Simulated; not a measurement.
```yaml
crystal:
  lattice:
    - [-0.00221, -0.00021, 7.04657]
    - [7.16919, -0.03553, -0.00223]
    - [-0.05000, 10.04246, -0.00030]
  atoms:
    - { symbol: Ba, position: [0.01680, 0.05549, 0.24737] }
    - { symbol: Ba, position: [0.98320, 0.94451, 0.75263] }
    - { symbol: Ba, position: [0.50884, 0.44548, 0.75230] }
    - { symbol: Ba, position: [0.49116, 0.55452, 0.24770] }
    - { symbol: Zr, position: [0.50000, 0.00000, 0.00000] }
    - { symbol: Zr, position: [0.00000, 0.50000, 0.00000] }
    - { symbol: Zr, position: [0.00000, 0.50000, 0.50000] }
    - { symbol: Sn, position: [0.50000, 0.00000, 0.50000] }
    - { symbol: S, position: [0.57761, 0.99280, 0.24859] }
    - { symbol: S, position: [0.42239, 0.00720, 0.75141] }
    - { symbol: S, position: [0.06406, 0.50522, 0.75001] }
    - { symbol: S, position: [0.93594, 0.49478, 0.24999] }
    - { symbol: S, position: [0.78857, 0.21121, 0.96735] }
    - { symbol: S, position: [0.21143, 0.78879, 0.03265] }
    - { symbol: S, position: [0.28970, 0.28961, 0.03350] }
    - { symbol: S, position: [0.71030, 0.71039, 0.96650] }
    - { symbol: S, position: [0.70474, 0.70342, 0.53984] }
    - { symbol: S, position: [0.29526, 0.29658, 0.46016] }
    - { symbol: S, position: [0.20310, 0.79326, 0.45968] }
    - { symbol: S, position: [0.79690, 0.20674, 0.54032] }
```

Values marked by level come from PBE (plane waves to 420 eV, PAW); PBE with spin-orbit coupling (plane waves to 420 eV, PAW); HSE06 (plane waves to 420 eV, PAW). Geometries and values that name no level are of the first. Values not marked SOC have no spin–orbit coupling. Its k-point mesh 3×3×2, Fermi–Dirac width 0.01 eV. HSE06 ran on meshes of its own (2×2×2); its edges and gaps are taken over the mesh and over extra points off it, mostly where PBE has its edges.

Question: Give the composition and order of this alloy cell, and its volume, bond lengths and gap.

Answer: A 20-atom cell of Ba(Zr,Sn)S3 started in the GdFeO3-type perovskite structure, site fractions Zr 0.750, Sn 0.250, short-range order -0.33 in the first shell of the mixed sites (0 is random, a negative value favours unlike neighbours), space group P-1 at the end.
The volume per atom is 25.37 Å³ and the Ba–S bonds is 3.290 Å on average, from 3.127 to 3.489 (32). The Ba–Zr distance between neighbouring cations (not a bond) is 4.359 Å on average, from 4.055 to 4.745 (24). The S–Zr bonds is 2.563 Å on average, from 2.551 to 2.578 (18) and the S–Sn bonds comes out as 2.594 Å on average, from 2.583 to 2.604 (6). The check of the structure type is not passed: over a tenth of the atoms count other neighbours than the ideal type within 1.2 times their shortest bond (scaled by covalent radii), so no mixing enthalpy is given and the PBE gap over the mesh and listed points off it comes out as 0.70 eV. The HSE06 gap (2×2×2 mesh) is 1.31 eV. The PBE+SOC gap is 0.90 eV at points of the 3×3×2 mesh, where PBE without SOC gives 0.93 eV; this mesh misses the narrower PBE gap of 0.70 eV, so the SOC value is not to be compared with that one.
